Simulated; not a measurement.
Consider WC (space group P-6m2, No. 187; a = 2.922 Å, c = 2.846 Å; relaxed with 0.1 eV smearing). Axes: x lies along a and z along c of the hexagonal cell.

The values are results of Kohn–Sham DFT with the PBE functional, run with PAW and 420 eV plane waves, no spin-orbit coupling, not measurements.

For the base:

| Item | Value |
|---|---|
| Pressure | 0.0 GPa |
| Shortest interatomic distance | 4.171 bohr |
| Band gap | zero |

Modification: the symmetric strain tensor [-0.0066 0.0022 -0.0076; 0.0022 -0.0197 0.0017; -0.0076 0.0017 0.0026]; the atoms relax in the strained cell.

**Question.** What happens to the energy relative to the base, pressure, shortest interatomic distance and band gap?

**Answer.** The energy goes up by 14 meV/atom; the pressure (mean of the normal stresses, compression positive) goes from zero to 9.2 GPa; the shortest interatomic distance decreases by 0.0556 bohr to 4.116 bohr; the band gap is still zero.

Stability against distortions was not tested. All final runs are without spin polarisation.
